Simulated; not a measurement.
# AlGaAs2, pressure series

Take AlGaAs$_{2}$ (space group R3m, No. 160; a cell from a computed database, its experimental status unchecked) as the base.

AlGaAs₂ is taken in the trigonal space group R3m, hexagonal axes (No. 160), Pearson symbol hR4. Conventional cell: a = 4.0109 Å, b = 4.0109 Å, c = 19.6472 Å, α = 90.00°, β = 90.00°, γ = 120.00°. Al on 3a is surrounded by 4 As at 2.453–2.459 Å (tetrahedral). Ga on 3a sees 4 As at 2.456–2.458 Å (tetrahedral). As1 on 3a is coordinated by 3 Ga at 2.458 Å and 1 Al at 2.459 Å (tetrahedral). As2 on 3a is coordinated by 3 Al at 2.453 Å and 1 Ga at 2.456 Å (tetrahedral). (Neighbours: up to the widest gap in distance over summed covalent radii, below 1.35, at either atom; cation-cation and far metal-metal contacts left out.)
(The calculation used a cell of 4 atoms; values per cell refer to that cell.)

Cell and atoms are relaxed at each pressure.

The values are results of r2SCAN (plane waves to 500 eV, PAW, no spin-orbit coupling), earlier PAW set, not measurements.

Before the change:

The band gap comes out as 1.35 eV.

### Question
The aim is a band gap between 1.52 eV and 1.63 eV. Which of these changes reaches it?
(A) pressure 50 GPa
(B) pressure 3 GPa
(C) pressure 30 GPa
(D) pressure 75 GPa

### Answer
B, pressure 3 GPa. It gives 1.57 eV; pressure 75 GPa gives 0.74 eV; pressure 30 GPa gives 1.28 eV; pressure 50 GPa gives 1.03 eV. Changes not listed may reach it too

Load acts through the strain it causes; cell and atoms are relaxed under it. No phonon test of stability was made. No other phases were tried under pressure.

The program is a quantum-chemistry and plane-wave code.
